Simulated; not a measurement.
The parent structure is NaCl in the rock salt structure (space group Fm-3m, No. 225; a = 5.696 Å). Axes: x, y, z lie along the cube axes.

(Cell as relaxed with PBE.)

Levels (PAW): PBE (420 eV, scalar-relativistic without spin-orbit coupling); r2SCAN (500 eV, no spin-orbit coupling).

Each level relaxes its own structure.

```json
[
 {"base": "volume per atom", "PBE": "23.09 Å³", "r2SCAN": "22.04 Å³"},
 {"base": "lattice parameter a", "PBE": "5.696 Å", "r2SCAN": "5.608 Å"},
 {"base": "band gap", "PBE": "5.00 eV", "r2SCAN": "5.97 eV"}
]
```

Perturbation: strain tensor (xx, yy, zz, yz, xz, xy) = (−0.50, −0.09, −0.04, +1.01, +0.12, +0.80) %; the atoms relax in the strained cell.

```tsv
quantity	PBE	r2SCAN
stress (xx, yy, zz, yz, xz, xy; compression positive)	(0.26, 0.12, 0.10, -0.25, -0.04, -0.20) GPa	(0.32, 0.13, 0.10, -0.27, -0.04, -0.22) GPa
valence-band top at Γ (three highest levels, from the VBM)	0.00, -0.04, -0.09 eV	0.00, -0.04, -0.10 eV
band gap	4.97 eV	5.95 eV
```

PBE's band gap lies 0.973 eV below r2SCAN's. Neither level is exact; r2SCAN is the comparison here, not a measurement.

Stability against distortions was not tested.
